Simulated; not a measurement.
Starting geometry of a relaxation of a model of amorphous Hf$_{18}$O$_{39}$Al$_{2}$, as a machine-learned potential (CHGNet) left it. It is a model cell: composition and starting density were chosen by hand, and all elements were melted together.

```yaml
crystal:
  lattice:
    - [9.10442, 0.00000, 0.00000]
    - [0.00000, 9.10442, 0.00000]
    - [0.00000, 0.00000, 9.10442]
  atoms:
    - { symbol: Hf, position: [0.10936, 0.43347, 0.30865] }
    - { symbol: Hf, position: [0.95763, 0.81758, 0.43509] }
    - { symbol: Hf, position: [0.39899, 0.92955, 0.50352] }
    - { symbol: Hf, position: [0.94290, 0.20916, 0.84799] }
    - { symbol: Hf, position: [0.83518, 0.70769, 0.87583] }
    - { symbol: Hf, position: [0.80943, 0.49792, 0.54888] }
    - { symbol: Hf, position: [0.54360, 0.04764, 0.84136] }
    - { symbol: Hf, position: [0.81436, 0.01495, 0.08825] }
    - { symbol: Hf, position: [0.31478, 0.36980, 0.98796] }
    - { symbol: Hf, position: [0.21185, 0.47133, 0.66696] }
    - { symbol: Hf, position: [0.46814, 0.69322, 0.78218] }
    - { symbol: Hf, position: [0.12552, 0.87785, 0.75599] }
    - { symbol: Hf, position: [0.19194, 0.75042, 0.13554] }
    - { symbol: Hf, position: [0.44327, 0.12892, 0.18638] }
    - { symbol: Hf, position: [0.66636, 0.16230, 0.45888] }
    - { symbol: Hf, position: [0.73172, 0.39783, 0.13666] }
    - { symbol: Hf, position: [0.55425, 0.78103, 0.15344] }
    - { symbol: Hf, position: [0.48496, 0.56170, 0.40452] }
    - { symbol: O, position: [0.23606, 0.67457, 0.71559] }
    - { symbol: O, position: [0.43562, 0.14829, 0.40617] }
    - { symbol: O, position: [0.39964, 0.73206, 0.99813] }
    - { symbol: O, position: [0.56966, 0.05308, 0.62136] }
    - { symbol: O, position: [0.17534, 0.89927, 0.51300] }
    - { symbol: O, position: [0.03197, 0.47992, 0.54312] }
    - { symbol: O, position: [0.92140, 0.98157, 0.88862] }
    - { symbol: O, position: [0.97719, 0.18691, 0.07161] }
    - { symbol: O, position: [0.88812, 0.42128, 0.29049] }
    - { symbol: O, position: [0.78726, 0.68234, 0.43585] }
    - { symbol: O, position: [0.70474, 0.17368, 0.23375] }
    - { symbol: O, position: [0.82995, 0.50273, 0.97541] }
    - { symbol: O, position: [0.55338, 0.92439, 0.32922] }
    - { symbol: O, position: [0.40708, 0.47131, 0.80418] }
    - { symbol: O, position: [0.12622, 0.35726, 0.83906] }
    - { symbol: O, position: [0.36422, 0.91206, 0.74458] }
    - { symbol: O, position: [0.06988, 0.75549, 0.94687] }
    - { symbol: O, position: [0.37762, 0.16139, 0.92659] }
    - { symbol: O, position: [0.61562, 0.57303, 0.21873] }
    - { symbol: O, position: [0.07919, 0.20713, 0.38224] }
    - { symbol: O, position: [0.63951, 0.83167, 0.83159] }
    - { symbol: O, position: [0.26453, 0.97632, 0.17398] }
    - { symbol: O, position: [0.77305, 0.79073, 0.08139] }
    - { symbol: O, position: [0.95175, 0.77133, 0.66944] }
    - { symbol: O, position: [0.50568, 0.33994, 0.10883] }
    - { symbol: O, position: [0.48576, 0.72087, 0.55547] }
    - { symbol: O, position: [0.57446, 0.98986, 0.06027] }
    - { symbol: O, position: [0.30054, 0.45196, 0.45556] }
    - { symbol: O, position: [0.37361, 0.71288, 0.28515] }
    - { symbol: O, position: [0.62560, 0.38925, 0.46789] }
    - { symbol: O, position: [0.07628, 0.09992, 0.69758] }
    - { symbol: O, position: [0.72323, 0.18314, 0.91004] }
    - { symbol: O, position: [0.84953, 0.01613, 0.47484] }
    - { symbol: O, position: [0.20133, 0.52005, 0.11555] }
    - { symbol: O, position: [0.07410, 0.67058, 0.30822] }
    - { symbol: O, position: [0.84307, 0.26272, 0.61899] }
    - { symbol: O, position: [0.24087, 0.25637, 0.17618] }
    - { symbol: O, position: [0.98470, 0.94422, 0.22730] }
    - { symbol: O, position: [0.71118, 0.58108, 0.72634] }
    - { symbol: Al, position: [0.10907, 0.10645, 0.20812] }
    - { symbol: Al, position: [0.98348, 0.14590, 0.53374] }
```

The numbers are results of PBE, scalar-relativistic without spin-orbit coupling (plane waves to 420 eV, PAW), not measurements. Sampling: the zone centre alone; Fermi-Dirac width 0.02 eV; no spin polarisation. The cell may change its shape at fixed volume.

Neighbours within Hf-Hf 3.34 Å, Hf-O 2.64 Å, Hf-Al 3.00 Å, O-O 1.58 Å, O-Al 2.24 Å, Al-Al 2.66 Å count as bonded. Two cations that share two anions don't count as bonded, nor two that share one unless they lie closer than Hf-Hf 3.25 Å, Hf-Al 2.92 Å, Al-Al 2.59 Å.

Question: What does the relaxation do?

Answer: The energy falls by 11 meV/atom in 14 steps, and the largest force component goes from 0.42 to 0.020 eV/Å. The calculation finished and met its thresholds. Stress components of up to 1.3 GPa stay. Mean coordination at one set of cut-offs (metal atoms count anions alone where O, N, F or Cl are present): Hf 6.22 to 6.28, O 3.10 to 3.13, Al 4.50 to 4.50.

Question: Which 12 atoms move most, and how (Å, apart from the cell's own change and a common shift)?

Answer: 
```
atom     dx     dy     dz
----  -----  -----  -----
O25    0.70   0.27   0.35
O30    0.06  -0.37  -0.11
O26   -0.23   0.23   0.21
O50    0.13  -0.33  -0.12
Hf4    0.09   0.17   0.17
Hf5    0.07  -0.24   0.01
O54   -0.17   0.02  -0.18
O47   -0.12  -0.04  -0.17
Hf2   -0.05  -0.03   0.19
Hf18  -0.06   0.10  -0.16
O42   -0.07   0.11   0.14
Hf16   0.12  -0.10   0.11
```
